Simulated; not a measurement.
The complex Cu vacancy + Sn on the Cu site in fcc Cu (the Cu site; Cu 2.57 Å away) and its isolated parts, neutral cells.

Method: PBE, PAW (plane waves to 420 eV). Details: 32-site cell; 6×6×6 shifted k-points; no spin–orbit coupling; no Hubbard U; not converged in cell size; the relaxation kept the symmetry of the starting site.

| defect | charge | E_f, elements as references (eV) |
|---|---|---|
| Cu vacancy | 0 | 1.11 |
| Sn on the Cu site | 0 | 0.43 |

Q: Is the complex bound, and by how much?

A: The complex has E_f = 1.13 eV: 1.11 + 0.43 − (1.13) = 0.41 eV, bound.
